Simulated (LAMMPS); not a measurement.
Simulation of a melt of CdTe (zinc blende) with 50 % of Te sites Se, 64 atoms, cooled from 1990 K to 300 K at 1e+13 K/s, at zero pressure.

Level of theory: classical MD, pair style bop, file CdTeSe.bop.table (LAMMPS).

| Property | Result |
|---|---|
| state found | disordered (glassy) solid, not recrystallised to zinc blende |
| density | 6.01 g/cm³ (one sample) |
| volume per atom | 29.8 Å³ (one sample) |
| enthalpy per atom | -2.057 eV (one sample) |
| first peak of g(r), Cd-Se | 2.68 Å, height 10.6 |
| coordination number of Cd by Se | 2.17 (counted to 3.26 Å) |
| coordination number of Se by Cd | 4.33 (counted to 3.26 Å) |
| first peak of g(r), Cd-Te | 2.88 Å, height 7.7 |
| coordination number of Cd by Te | 1.85 (counted to 3.50 Å) |
| coordination number of Te by Cd | 3.71 (counted to 3.50 Å) |
| first peak of g(r), Te-Te | 3.00 Å, height 3.4 |
| coordination number of Te by Te | 0.88 (counted to 3.62 Å) |
| first peak of g(r), Se-Se | 2.50 Å, height 1.4 |
| coordination number of Se by Se | 0.12 (counted to 3.14 Å) |
| most common Se-Cd-Se angle | in the 3° bin centred on 103.5° (mean of all 109°) |
| most common Se-Cd-Te angle | in the 3° bin centred on 106.5° (mean of all 108°) |
| mean frequency of the velocity spectrum | 3.9 THz |
| cost | around 12 core-minutes (rough) |

Potential: file CdTeSe.bop.table of the LAMMPS distribution; its header cites Zhou, Foster, van Swol, Martin, and Wong, J. Phys. Chem., 118, 20661 (2014).
